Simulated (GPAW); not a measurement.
Band structure of CdSiP2 (I-42d, 8 atoms in the cell).

```
CdSiP2
1.0
   -2.75250     2.75250     5.42432
    2.75250    -2.75250     5.42432
    2.75250     2.75250    -5.42432
Cd Si P
2 2 4
Cartesian
  0.00000   2.75250   2.71216
  0.00000   0.00000   0.00000
  2.75250   0.00000   2.71216
  0.00000   0.00000   5.42432
  1.37625   1.41698  -1.35608
  1.37625   1.33551   4.06824
  4.08801   1.37625   1.35608
 -1.33551   1.37625   6.78041
```

Method of the run: PBE, GPAW PAW datasets PBE (gpaw-data 1.0.1) (plane waves; GPAW).

Settings: mode = pw; ecut = 550 eV; xc = PBE; kpts = 5 5 5; mesh shift (steps) = 0 0 0; occupations.name = methfessel-paxton; occupations.width = 0.136 eV; occupations.order = 0; nbands = -4; convergence.bands = -2; symmetry.symmorphic = false; symmetry.tolerance = 0.0005; maxiter = 150; bandpath_npoints = 40.

The starting cell was generated: these elements placed on a structure prototype, without a prior relaxation; it need not be a known phase or ordering of this composition. Its lattice was rescaled by a random factor within 2.5 % of one.

### Question
Predict the gap along the standard path and the places of the band edges.

### Answer
The gap along the path is 1.20 eV, from Γ to a point between Z and S1; the smallest direct gap on it is 1.24 eV.

Levels in eV from the top of the valence band on the SCF mesh, bands 23 to 30:
```csv
point,23,24,25,26,27,28,29,30
Γ,-2.55,-0.12,-0.12,0.00,1.24,1.61,1.96,2.90
X,-1.15,-1.15,-0.61,-0.61,1.44,1.44,3.02,3.02
Y,-1.23,-1.23,-0.98,-0.98,1.75,1.75,3.20,3.20
S,-2.35,-2.08,-1.12,-0.72,1.41,2.43,2.49,2.84
Z,-1.90,-1.90,-1.23,-1.23,1.33,1.33,1.44,1.44
S1,-2.35,-2.08,-1.12,-0.72,1.41,2.43,2.49,2.84
N,-2.40,-1.82,-1.69,-0.86,2.34,2.43,2.48,3.79
P,-1.13,-1.13,-0.98,-0.98,2.05,2.05,2.88,2.88
Y1,-1.23,-1.23,-0.98,-0.98,1.75,1.75,3.20,3.20
```
